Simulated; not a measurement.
# A computed series for NaCl: response to strain

Consider NaCl in the rock salt structure (space group Fm-3m, No. 225; a = 5.6955 Å).

Strains are applied to the cell and any free atomic positions relax.

Computed with PBE (PAW; 420 eV plane waves; without spin-orbit coupling).

Notes on the quantities. energy relative to the base: free energy F.

```json
[
 {"isotropic strain (%)": "-3", "energy relative to the base (meV/atom)": "15.5"},
 {"isotropic strain (%)": "-2.5", "energy relative to the base (meV/atom)": "10.6"},
 {"isotropic strain (%)": "-2", "energy relative to the base (meV/atom)": "6.6"},
 {"isotropic strain (%)": "-1.5", "energy relative to the base (meV/atom)": "3.7"},
 {"isotropic strain (%)": "-0.5", "energy relative to the base (meV/atom)": "0.4"},
 {"isotropic strain (%)": "0", "energy relative to the base (meV/atom)": "0.0"},
 {"isotropic strain (%)": "0.5", "energy relative to the base (meV/atom)": "0.4"},
 {"isotropic strain (%)": "1.5", "energy relative to the base (meV/atom)": "?"},
 {"isotropic strain (%)": "2", "energy relative to the base (meV/atom)": "5.7"}
]
```

Question: Fit ΔE = Aε² + Bε³ (ε in %) to the rows shown and predict the withheld row.

Answer: Least squares on the printed values gives A = 1.54 and B = -0.060 meV/atom (largest residual 0.1 meV/atom); this predicts 3.3 meV/atom, and the run gives 3.2 meV/atom, in agreement.

Whether these cells are dynamically stable was not tested.
